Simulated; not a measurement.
The reference is BaTiO$_{3}$ (space group P4mm, No. 99; a = 3.985 Å, c = 4.204 Å). Axes: x, y, z lie along a, b, c of the conventional cell.

Method: Kohn–Sham DFT with the PBE functional, run with PAW and 420 eV plane waves, spin-orbit coupling left out, earlier PAW set.

It is then changed as follows: uniaxial strain ε_yy = −2.96 %, all other strain components held at zero; the atoms relax in the strained cell.

Task: Predict the stress tensor and what it implies for the stiffness.

Result: Stress of the strained cell less that of the base (GPa, compression positive):
```
   3.48    0.00    0.00
   0.00    8.76    0.00
   0.00    0.00    2.68
```

Then −Δσ_ii/ε with ε = -0.0296 gives secant stiffness values (nonlinear terms included at this strain): C22 ≈ 296 GPa, C12 ≈ 118 GPa and C23 ≈ 91 GPa.

As a check, the harmonic strain energy −½ V₀ Δσ:ε is 11 meV/atom; the computed energy rise is 10 meV/atom.

Stability against distortions was not tested. The final runs are not spin-polarised.
